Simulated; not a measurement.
## Response to strain in BeS

The reference is BeS in the zinc blende structure (space group F-43m, No. 216; a = 4.876 Å). Axes: x, y, z lie along the cube axes.

Strains are applied to the cell and any free atomic positions relax; under biaxial strain the out-of-plane vector relaxes too.

Method: PBE/PAW, spin-orbit coupling left out.

Candidates:
(a) biaxial strain +0.50 %, plane normal [001], relaxed out of plane
(b) biaxial strain −2.00 %, plane normal [001], relaxed out of plane
(c) biaxial strain −3.00 %, plane normal [001], relaxed out of plane

Question: Order them by out-of-plane strain, lowest first.

Answer: (a) biaxial strain +0.50 %, plane normal [001], relaxed out of plane (-0.39 %), (b) biaxial strain −2.00 %, plane normal [001], relaxed out of plane (+1.52 %), (c) biaxial strain −3.00 %, plane normal [001], relaxed out of plane (+2.26 %)

Stability against distortions was not tested.
